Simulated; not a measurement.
Start from SnSe in the GeS type structure (space group Pnma, No. 62; a = 11.5358 Å, b = 4.1209 Å, c = 4.5782 Å; layered, stacked along the Cartesian x axis). Axes: x, y, z lie along a, b, c of the conventional cell.

Method: r2SCAN+rVV10 (PAW, no spin-orbit coupling).

Before the change:

- Gap character = indirect, k = (0, 0, 0.429) in the run's primitive reciprocal basis → Y–Γ (33 % along)
- Pressure = 0.00 GPa
- Smallest direct gap = 1.18 eV

Perturbation: tensile biaxial strain of 4.24 % in the plane normal to [001], as in epitaxy on a mismatched substrate; the out-of-plane cell vector and the atoms relax.

How does this affect the gap character?

The gap character goes from indirect, k = (0, 0, 0.429) in the run's primitive reciprocal basis → Y–Γ (33 % along) to indirect, Y–Γ (33 % along) → Γ.

Predict the new pressure.

The pressure (mean of the normal stresses, compression positive) goes from zero to -1.08 GPa.

Estimate the effect on the smallest direct gap.

The smallest direct gap hardly changes: 1.18 eV before and 1.17 eV after. Band edges were read only at sampled k-points, so a difference this small has no certain sign.

No phonon test of stability was made.
